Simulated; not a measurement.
A 97-atom cell of Al on the Zr site + 1 H in polar orthorhombic ZrO2, charge 0, off equilibrium (a step of a relaxation). Method: PBE, PAW (plane waves to 420 eV). 2×2×2 shifted k-points, no spin polarisation. The relaxation began from host sites, with small random moves. Other starts of this defect can end lower.

```
97
Lattice="10.648 0.000 0.000 0.000 10.196 0.000 0.000 0.000 10.256" Properties=species:S:1:pos:R:3 pbc="T T T"
Al     0.211     1.429     1.415
Zr     2.450     1.362     3.855
Zr     2.793     3.723     1.313
Zr     5.146     3.728     3.890
O      0.690     0.360     3.085
O      1.186     2.719     0.088
O      1.426     2.747     2.614
O      1.877     0.374     0.614
O      3.372     4.765     3.150
O      3.876     2.375     0.053
O      4.107     2.372     2.609
O      4.582     4.752     0.581
Zr     0.167     1.374     6.435
Zr     2.466     1.381     9.056
Zr     2.832     3.728     6.448
Zr     5.170     3.725     9.020
O      0.761     0.321     8.197
O      1.206     2.733     5.176
O      1.456     2.719     7.748
O      1.927     0.327     5.663
O      3.391     4.755     8.279
O      3.865     2.363     5.175
O      4.118     2.365     7.755
O      4.604     4.765     5.717
Zr     0.165     6.466     1.337
Zr     2.502     6.459     3.881
Zr     2.784     8.904     1.319
Zr     5.134     8.853     3.903
O      0.706     5.455     3.143
O      1.186     7.832     0.017
O      1.449     7.836     2.612
O      1.932     5.449     0.597
O      3.374     9.870     3.146
O      3.844     7.485     0.058
O      4.109     7.478     2.623
O      4.581     9.878     0.587
Zr     0.175     6.421     6.419
Zr     2.512     6.434     9.028
Zr     2.836     8.854     6.442
Zr     5.142     8.857     9.021
O      0.727     5.422     8.274
O      1.202     7.829     5.177
O      1.480     7.791     7.711
O      1.949     5.416     5.702
O      3.368     9.862     8.282
O      3.861     7.468     5.185
O      4.120     7.475     7.744
O      4.607     9.869     5.722
Zr     5.477     1.362     1.337
Zr     7.851     1.371     3.880
Zr     8.164     3.725     1.338
Zr    10.500     3.731     3.851
O      6.052     0.312     3.141
O      6.545     2.709     0.044
O      6.777     2.737     2.610
O      7.261     0.326     0.622
O      8.703     4.743     3.152
O      9.231     2.342     0.079
O      9.477     2.316     2.575
O      9.916     4.806     0.585
Zr     5.500     1.354     6.462
Zr     7.866     1.370     9.054
Zr     8.152     3.732     6.460
Zr    10.487     3.732     9.043
O      6.064     0.329     8.284
O      6.535     2.735     5.187
O      6.799     2.724     7.761
O      7.276     0.336     5.705
O      8.714     4.773     8.306
O      9.188     2.377     5.180
O      9.458     2.370     7.752
O      9.931     4.742     5.690
Zr     5.444     6.432     1.337
Zr     7.821     6.429     3.920
Zr     7.979     8.825     1.474
Zr    10.488     8.880     3.871
O      6.043     5.420     3.152
O      6.497     7.823     0.087
O      6.728     7.784     2.668
O      7.268     5.441     0.594
O      8.673     9.830     3.206
O      9.171     7.649     0.073
O      9.406     7.482     2.620
O     10.018     9.963     0.652
Zr     5.487     6.450     6.460
Zr     7.811     6.467     9.036
Zr     8.154     8.847     6.459
Zr    10.617     8.816     8.845
O      6.060     5.439     8.295
O      6.525     7.820     5.186
O      6.788     7.825     7.756
O      7.265     5.423     5.738
O      8.763     9.852     8.292
O      9.188     7.463     5.188
O      9.469     7.446     7.730
O      9.933     9.866     5.718
H     -1.039    -1.062     0.323
```

Task: Which atoms (counted from 1) feel the largest forces, and how much energy is released by the end of this relaxation?

Result: 
| atom | Fx | Fy | Fz | size (eV/Å) |
|---|---|---|---|---|
| O84 | 0.12 | 0.94 | 0.15 | 0.96 |
| Al1 | 0.35 | -0.45 | 0.29 | 0.64 |
| O58 | -0.40 | 0.46 | -0.18 | 0.63 |
| H97 | 0.23 | -0.45 | 0.36 | 0.62 |
| Zr51 | 0.19 | -0.09 | -0.42 | 0.48 |
| O59 | 0.37 | -0.07 | -0.26 | 0.46 |
Relaxation lowers the energy by 2.15 eV.
